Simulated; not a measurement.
The parent structure is MoS₂ in the 2H-MoS2 type structure (space group P6_3/mmc, No. 194; a = 3.1494 Å, c = 12.0903 Å; layered, stacked along the Cartesian z axis). Axes: x lies along a and z along c of the hexagonal cell.

(Cell as relaxed with PBE-D3(BJ).)

Levels (PAW): PBE-D3(BJ) (420 eV, no spin-orbit coupling); r2SCAN+rVV10 (500 eV, spin-orbit coupling left out).

Each level relaxes its own structure.

```tsv
base	PBE-D3(BJ)	r2SCAN+rVV10
volume per atom	17.31 Å³	18.07 Å³
lattice parameter a	3.149 Å	3.173 Å
band gap	0.78 eV	1.01 eV
```

It is then changed as follows: a pure shear with ε_yz = ε_zy = -0.0014; the atoms relax in the strained cell.

| quantity | PBE-D3(BJ) | r2SCAN+rVV10 |
|---|---|---|
| band gap | 0.78 eV | … |
| stress (xx, yy, zz, yz, xz, xy; compression positive) | (-0.01, -0.01, -0.01, 0.07, 0.00, 0.00) GPa | … |
| shortest interatomic distance | 2.399 Å | … |

**Question.** What does r2SCAN+rVV10 give?

**Answer.** 
- band gap, r2SCAN+rVV10: 1.02 eV
- stress (xx, yy, zz, yz, xz, xy; compression positive), r2SCAN+rVV10: (0.00, 0.00, 0.00, 0.04, 0.00, 0.00) GPa
- shortest interatomic distance, r2SCAN+rVV10: 2.403 Å

PBE-D3(BJ)'s band gap lies 0.248 eV below r2SCAN+rVV10's; PBE-D3(BJ)'s shortest interatomic distance lies 0.004 Å below r2SCAN+rVV10's (0.2 %). Neither level is exact; r2SCAN+rVV10 is the comparison here, not a measurement.

No phonon test of stability was made.
